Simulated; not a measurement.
**Layer couplings of CdTe**

Some of 14 computed stackings. The model is E = E0 − Σ J_n ⟨s_i s_(i+n)⟩ a layer, n up to 3.

Levels used, each named beside its values: PBE (plane waves to 420 eV, PAW); HSE06 (plane waves to 420 eV, PAW). Geometries and values that name no level are of the first. Spin–orbit coupling is left out; with elements this heavy it can move edges by tenths of an eV. HSE06 ran on meshes of its own (6×6×2, 6×6×1); its edges and gaps are taken over the mesh and over extra points off it, mostly where PBE has its edges.

| Hägg sequence | E − E(3C) (meV a layer) |
|---|---|
| --+ | +4.9 |
| ---+-+ | +4.9 |
| ---++ | +3.0 |
| --++ | +3.8 |
| ----++++ | +1.9 |
| -------+ | +1.9 |
| --+-++ | +5.0 |
| ---+ | +3.8 |
| ---+++ | +2.5 |

Fit the couplings to all stackings.

J1 = +3.7, J2 = 0.0, J3 = 0.0 meV, rms error 0.0 meV a layer.
